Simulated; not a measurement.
**Ba, element substitutions**

The parent structure is Ba in the bcc (W type) structure (space group Im-3m, No. 229).

```xyz
1
Lattice="-2.4409 2.4409 2.4409 2.4409 -2.4409 2.4409 2.4409 2.4409 -2.4409" Properties=species:S:1:pos:R:3 pbc="T T T"
Ba     0.0000     0.0000     0.0000
```

Each row replaces one element on all its sites; cell and atoms are relaxed.

Levels (PAW): PBEsol (420 eV, spin-orbit coupling left out); r2SCAN (500 eV, without spin-orbit coupling).

Pressures by level, all at the geometries relaxed with PBEsol:

```tsv
case	PBEsol	r2SCAN
base	0.0 GPa	1.1 GPa
Ba → Be	0.0 GPa	1.2 GPa
Ba → Li	0.0 GPa	0.5 GPa
Ba → La	0.0 GPa	2.8 GPa
```

Single points use the geometry relaxed with PBEsol. Their cutoffs differ, which shifts pressures a little. No phonon test of stability was made. For Be and La in this form, whether it has been made was not checked. All final runs are without spin polarisation. This is not the structure that Be has at room temperature and ambient pressure. This is not the structure that La has at room temperature and ambient pressure.
